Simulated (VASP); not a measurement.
## NaF: energy against strain

NaF (rock salt, Fm-3m, 12.913 Å³/atom and stress up to 0.03 GPa in the relaxed cell, cube axes along x, y and z) under a strain ε along a cube axis (axis z), the other axes held. PBE in VASP (plane waves, PAW), 600 eV, 12×12×12 Γ-centred mesh, Gaussian smearing 0.05 eV; ions are relaxed, or left where forces stay under 0.02 eV/Å, within the symmetry of each cell.

The energy still slopes at zero strain, though the printed stress is almost nil: that stress holds the plane-wave basis fixed, while each strained cell gets a new basis at the same cutoff (Pulay stress). The lowest energy thus lies off zero strain.

Here s stands for strain and y for E less E0.

| strain (%) | E less E0 (meV/atom) |
|---|---|
| -1.50 | 1.38 |
| -1.00 | 0.71 |
| -0.50 | 0.25 |
| 0.00 | 0.00 |
| 0.50 | -0.05 |
| 1.00 | 0.08 |
| 1.50 | 0.36 |
| 3.00 | ? |

Fit y of the 7 rows that show it with a parabola. Least squares gives y = 0.004 - 0.3300·s + 0.3857·s². Residuals (row less fit): 0.013, -0.010, -0.015, -0.004, 0.015, 0.020, -0.017; standard error 0.019 (degrees of freedom: 4). Twice the quadratic coefficient over the volume, 2 × 0.3857 meV × 10⁴ × 0.1602 / 12.913 Å³, is the elastic constant C11 = 96 ± 2 GPa (± standard error of the fit, which holds the terms cut off).

### Question
Estimate the missing y (s = 3.00); what did the run itself give?

### Answer
y = 0.004 - 0.3300 × 3.0 + 0.3857 × 3.0² = 2.485 meV/atom. The calculation gives 2.11 meV/atom, 0.375 meV/atom below the prediction (17.4 % of the range of y in the table). The row lies outside the fitted rows, so this is an extrapolation. From the scatter of the fitted rows alone, a prediction at this place has a standard error of 0.072 meV/atom, so the miss is 5.2 times that.

A polynomial of degree 3 through the 12 other runs of the series gives 2.10 there, so most of the miss is curvature that the fit leaves out. Rows are the converged runs of the series near zero and its far end, less any whose ions stayed unrelaxed beside relaxed ones; series whose fitted rows scatter by over a few per cent of the range, as at a crossing or softening among them, aren't shown in this form. Most that stay on the fit to the last digits aren't either.
